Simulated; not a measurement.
```
CELL_PARAMETERS angstrom
      3.28228     0.00000     0.00000
     -1.64114     2.84254     0.00000
      0.00000     0.00000    31.92000
ATOMIC_POSITIONS crystal
  Se 0.66667 0.33333 0.29348
  Mo 0.33333 0.66667 0.34543
  Se 0.66667 0.33333 0.40227
  Zr 0.00000 0.00000 0.47217
  Zr 0.66667 0.33333 0.54810
  Zr 0.00000 0.00000 0.62900
  Zr 0.66667 0.33333 0.70335
```

Level of theory: PBE+D3(BJ) (plane waves to 420 eV, PAW). No spin–orbit coupling; the runs are not spin-polarised. Its k-point mesh 15×15×1, Fermi–Dirac width 0.05 eV. A dipole correction is on.

Task: Name the layers and their stacking, and give its binding and band alignment.

Result: Zr-slab (1×1) on MoSe2 (1×1), started at antiparallel, shifted by (1/3,2/3) (MoSe2 trigonal-prismatic (1H); facing atoms over hollows or bridges; layers strained to one cell); the local minimum reached from a spacing of 2.9 Å, and another start can end elsewhere.
```
Item                                                                                                                                                                       Value
----------------------------------------------------------------------------------  --------------------------------------------------------------------------------------------
step of the vacuum level across the stack (top less bottom)                                                                                                             -0.24 eV
in-plane strain of Zr-slab against the same thin slab relaxed alone                                                                                                       +4.2 %
interaction energy of the frozen layers                                                                                                                            -127.1 meV/Å²
interaction energy without the D3 term at this geometry                                                                                                             -64.3 meV/Å²
work functions of the lower and upper faces                                                                                                                     4.38 and 4.14 eV
estimate of the barrier from a rigid shift of the sheet's edges                     withheld, since binding this strong or this close can mix the sheet's bands with the metal's
work function of the free Zr-slab face                                                                                                                                   4.14 eV
electron barrier by the Schottky–Mott rule, from the layers frozen as in the stack                                                                                       0.31 eV
```
